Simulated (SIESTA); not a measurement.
# A self-consistent single point of Ru (P-1, 2 atoms in the cell) with SIESTA

Method: GGA PBE, numerical atomic orbitals TZP, PseudoDojo PBE standard norm-conserving potentials (rewritten from UPF to PSML) in SIESTA 5.4.2.

Input as run:

```
# files in the folder: Ru.psml (PseudoDojo PBE standard)
SystemName  Ru
SystemLabel siesta

NumberOfAtoms                2
NumberOfSpecies              1
%block ChemicalSpeciesLabel
  1 44 Ru
%endblock ChemicalSpeciesLabel
LatticeConstant              1.0 Ang
%block LatticeVectors
     2.707830000    0.000000000    0.000000000
    -1.353915000    2.345050000    0.000000000
     0.000000000    0.000000000    4.268100000
%endblock LatticeVectors
AtomicCoordinatesFormat      Bohr
%block AtomicCoordinatesAndAtomicSpecies
     0.015850084    2.946439373    2.015392957  1
     2.542678462    1.485062876    6.050147116  1
%endblock AtomicCoordinatesAndAtomicSpecies

XC.functional                GGA
XC.authors                   PBE
PAO.BasisSize                TZP
PAO.EnergyShift              0.01 Ry
MeshCutoff                   350 Ry
%block kgrid.MonkhorstPack
   11   0   0  0.0
    0  11   0  0.0
    0   0   6  0.0
%endblock kgrid.MonkhorstPack
OccupationFunction           FD
ElectronicTemperature        0.1 eV

MaxSCFIterations             150
SCF.Mixer.Method             Pulay
SCF.Mixer.Weight             0.25
SCF.Mixer.History            8
SCF.DM.Tolerance             1.0E-04
Diag.ParallelOverK           true
WriteForces                  true
```

Output, abridged:

```
reinit: Reading from file input.fdf

reinit: System Name: Ru
reinit: System Label: siesta

coor:   Atomic-coordinates input format  =     Cartesian coordinates
coor:                                            (in Bohr units)

siesta: Atomic coordinates (Bohr) and species
siesta:      0.01585   2.94644   2.01539  1        1
siesta:      2.54268   1.48506   6.05015  1        2

siesta: System type = bulk

initatomlists: Number of atoms, orbitals, and projectors:      2    50    36

siesta: ******************** Simulation parameters ****************************
redata: Spin configuration                          = none
redata: Time-Reversal Symmetry                      = T
redata: Number of Atomic Species                    =        1
redata: Mesh Cutoff                                 =   350.0000 Ry
redata: Net charge of the system                    =     0.0000 |e|
redata: Min. number of SCF Iter                     =        0
redata: Max. number of SCF Iter                     =      150
redata: SCF convergence failure will abort job
redata: SCF mix quantity                            = Hamiltonian
redata: Mix DM or H after convergence               =   F
redata: Recompute H after scf cycle                 =   F
redata: Mix DM in first SCF step                    =   T
redata: No kicks to SCF
redata: DM Mixing Weight for Kicks                  =     0.5000
redata: Require Harris convergence for SCF          =   F
redata: Harris energy tolerance for SCF             =     0.000100 eV
redata: Require DM convergence for SCF              =   T
redata: DM tolerance for SCF                        =     0.000100
redata: Require EDM convergence for SCF             =   F
redata: EDM tolerance for SCF                       =     0.001000 eV
redata: Require H convergence for SCF               =   T
redata: Hamiltonian tolerance for SCF               =     0.001000 eV
redata: Require (free) Energy convergence for SCF   =   F
redata: (free) Energy tolerance for SCF             =     0.000100 eV
redata: Using DFT-D3 dispersion                     =   F
redata: Using Saved Data (generic)                  =   F
redata: Method of Calculation                       = Diagonalization
redata: Electronic Temperature                      =  1160.4518 K
redata: Number of TDED substeps                     =        3
redata: Dynamics option                             = Single-point calculation
redata: Save all siesta data in one NC              =   F
redata: ***********************************************************************

%block SCF.Mixers
  Pulay
%endblock SCF.Mixers

%block SCF.Mixer.Pulay
  # Mixing method
  method pulay
  variant stable

  # Mixing options
  weight 0.2500
  weight.linear 0.2500
  history 8
%endblock SCF.Mixer.Pulay

DM_history_depth set to one: no extrapolation allowed by default for geometry relaxation
Size of DM history Fstack: 1
Total number of electrons:    32.000000
Total ionic charge:    32.000000

* ProcessorY, Blocksize:    1  51

* Orbital distribution balance (max,min):    50    50

k-point displ. along   3 input, could be:     0.00    0.50
 Kpoints in:          396 . Kpoints trimmed:          369

siesta: k-grid: Number of k-points = 369
siesta: k-points from Monkhorst-Pack grid
siesta: k-cutoff (effective) =    12.804 Ang
siesta: k-point supercell and displacements
siesta: k-grid:    11     0     0      0.000
siesta: k-grid:     0    11     0      0.000
siesta: k-grid:     0     0     6      0.000

diag: Algorithm                                     = D&C
diag: Parallel over k                               =   F
diag: Use parallel 2D distribution                  =   F
diag: Parallel block-size                           = 51
diag: Parallel distribution                         =     1 x     1
diag: Used triangular part                          = Lower
diag: Absolute tolerance                            =  0.100E-15
diag: Orthogonalization factor                      =  0.100E-05
diag: Memory factor                                 =  1.0000

superc: Internal auxiliary supercell:     9 x     9 x     5  =     405
superc: Number of atoms, orbitals, and projectors:    810  20250  14580

                        Single-point calculation

superc: Internal auxiliary supercell:     9 x     9 x     5  =     405
superc: Number of atoms, orbitals, and projectors:    810  20250  14580

outcell: Unit cell vectors (Ang):
        2.707830    0.000000    0.000000
       -1.353915    2.345050    0.000000
        0.000000    0.000000    4.268100

outcell: Cell vector modules (Ang)   :    2.707830    2.707830    4.268100
outcell: Cell angles (23,13,12) (deg):     90.0000     90.0000    120.0000
outcell: Cell volume (Ang**3)        :     27.1024
new_DM -- step:     1
Initializing Density Matrix...

Attempting to read DM from file... Failed...
DM filled with atomic data:

InitMesh: MESH = 30 x 30 x 50 = 45000
InitMesh: Mesh cutoff (required, used) =   350.000   379.291 Ry

stepf: Fermi-Dirac step function

        iscf     Eharris(eV)        E_KS(eV)     FreeEng(eV)     dDmax    Ef(eV) dHmax(eV)
   scf:    1    -5475.814567    -5495.091359    -5495.144418  1.541406 -1.146071  8.377359
   scf:    2    -5501.054470    -5498.365503    -5498.422920  0.311694 -2.252356  4.114003
   scf:    3    -5499.844450    -5499.393208    -5499.453549  0.245881 -3.341755  0.082875
   scf:    4    -5499.393241    -5499.394013    -5499.454292  0.010996 -3.314703  0.106584
   scf:    5    -5499.394699    -5499.394424    -5499.454724  0.004006 -3.348924  0.025045
   scf:    6    -5499.394461    -5499.394446    -5499.454749  0.000980 -3.356347  0.006288
   scf:    7    -5499.394448    -5499.394448    -5499.454750  0.000314 -3.358652  0.001576
   scf:    8    -5499.394447    -5499.394447    -5499.454750  0.000042 -3.358902  0.000716

SCF Convergence by DM+H criterion
max |DM_out - DM_in|         :     0.0000424134
max |H_out - H_in|      (eV) :     0.0007164506
SCF cycle converged after 8 iterations

Using DM_out to compute the final energy and forces

siesta: E_KS(eV) =            -5499.3944

siesta: E_KS - E_eggbox =     -5499.3944

siesta: Atomic forces (eV/Ang):
     1   -0.114363    0.056580    0.016746
     2    0.114363   -0.056580   -0.016746
   Tot    0.000000   -0.000000   -0.000000
   Max    0.114363
   Res    0.074298    sqrt( Sum f_i^2 / 3N )
   Max    0.114363    constrained

Stress tensor Voigt[x,y,z,yz,xz,xy] (kbar):      -44.31      -41.22      -77.34       -0.06        0.03        3.11
(Free)E + p*V (eV/cell)    -5498.5364
Target enthalpy (eV/cell)    -5499.4548

siesta: Program's energy decomposition (eV):
siesta: Ebs     =      -966.080211
siesta: Eions   =      8408.869574
siesta: Ena     =      1562.555578
siesta: Ekin    =      1771.134866
siesta: Enl     =       421.639563
siesta: Eso     =         0.000000
siesta: Edftu   =         0.000000
siesta: DEna    =        79.944697
siesta: DUscf   =         2.733738
siesta: DUext   =         0.000000
siesta: Ex      =      -870.396345
siesta: Ec      =       -58.136971
siesta: Exc     =      -928.533316
siesta: Eharris =     -5499.394447
siesta: Etot    =     -5499.394447
siesta: FreeEng =     -5499.454750

siesta: Atomic forces (eV/Ang):
siesta:      1   -0.114363    0.056580    0.016746
siesta:      2    0.114363   -0.056580   -0.016746
siesta: ----------------------------------------
siesta:    Tot    0.000000   -0.000000   -0.000000

siesta: Stress tensor (static) (eV/Ang**3):
siesta:    -0.027657    0.001943    0.000016
siesta:     0.001943   -0.025725   -0.000040
siesta:     0.000016   -0.000040   -0.048275

siesta: Cell volume =         27.102421 Ang**3

siesta: Pressure (static):
siesta:                Solid            Molecule  Units
siesta:           0.00036906          0.00034750  Ry/Bohr**3
siesta:           0.03388530          0.03190615  eV/Ang**3
siesta:          54.29023376         51.11929509  kBar
```

The run converged in 8 iterations.

The starting cell comes from a database of computed structures (which also holds hypothetical and non-ambient phases and stackings), without a prior relaxation at this level. Its atoms were displaced at random from the sites of space group no. 194. Spin polarisation is off. Values carry the incompleteness of an atom-centred basis. With a pressure of about 5 GPa the cell is away from its equilibrium volume at this level.
